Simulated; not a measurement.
Several settings converged on YB₂ (P6/mmm, 3 atoms in the cell)

```
CELL_PARAMETERS angstrom
      3.31734     0.00000     0.00000
     -1.65867     2.87290     0.00000
      0.00000     0.00000     3.88181
ATOMIC_POSITIONS crystal
  Y  0.00000 0.00000 0.00000
  B  0.33333 0.66667 0.50000
  B  0.66667 0.33333 0.50000
```

Base method: LDA (PW92), default PAW files made with PBE (plane waves).

Base settings: basis.ecutwfc = 420 eV; kpoints.mp_grid.grid = 11 11 9; hamiltonian.xc = lda; hamiltonian.pseudopotentials = {kind: paw} (the program's default PAW files); scf.occupations.method = fermi_dirac; scf.occupations.width = 0.1 eV.

Core times come from one kind of shared machine, to one figure; runs under 30 s give none.

**Zone-centre phonons against the cutoff**

In this ladder: phonons.method = dfpt.

The mesh stays at the base's, so the ladder's end is converged at best in this setting alone.

Frequencies are those of the unrelaxed cell, without the LO-TO term of polar crystals.

Only quantities that move along the ladder and can be compared are tabulated.

```csv
basis.ecutwfc,highest zone-centre frequency (cm⁻¹),lowest optical frequency (cm⁻¹)
210 eV,649.3,338.2
250 eV,581.6,337.7
295 eV,569.2,327.4
355 eV,587.2,329.5
420 eV,587.5,329.6
505 eV,587.0,329.7
630 eV,587.1,329.7
```

Coarsest basis.ecutwfc that holds the highest zone-centre frequency within 10 cm⁻¹ of the last step, with all finer ones: 355 eV; the step before is off by 18 cm⁻¹.

Coarsest basis.ecutwfc that holds the lowest optical frequency within 5 cm⁻¹ of the last step, with all finer ones: 295 eV; the step before is off by 8.0 cm⁻¹.

**The q mesh of the phonons**

In this ladder: kpoints.mp_grid.grid = 12 12 12; phonons.method = dfpt.

Only quantities that move along the ladder and can be compared are tabulated.

Thermal sums run over frequencies interpolated from this q mesh.

| phonons.qmesh | zero-point energy (meV/atom) | vibrational free energy at 300 K (meV/atom) | core time / last (rough) |
|---|---|---|---|
| 1 1 1 | 64.55 | 38.21 | 0.04 |
| 2 2 2 | 70.70 | 49.04 | 0.2 |
| 3 3 3 | 70.64 | 48.99 | 0.4 |
| 4 4 4 | 70.73 | 49.11 | 1 |

Coarsest phonons.qmesh that holds the vibrational free energy at 300 K within 1 meV/atom of the last step, with all finer ones: 2 2 2, at about 0.2 of the last step's time; the step before is off by 11 meV/atom.

Coarsest phonons.qmesh that holds the zero-point energy within 0.5 meV/atom of the last step, with all finer ones: 2 2 2, at about 0.2 of the last step's time; the step before is off by 6.2 meV/atom.

On the base run: the starting cell comes from a database of computed structures (which also holds hypothetical and non-ambient phases and stackings), without a prior relaxation at this level. Its lattice was rescaled by up to half a per cent. In the base run, with a pressure of about -10 GPa the cell is away from its equilibrium volume at this level.

Keys are those of the program.
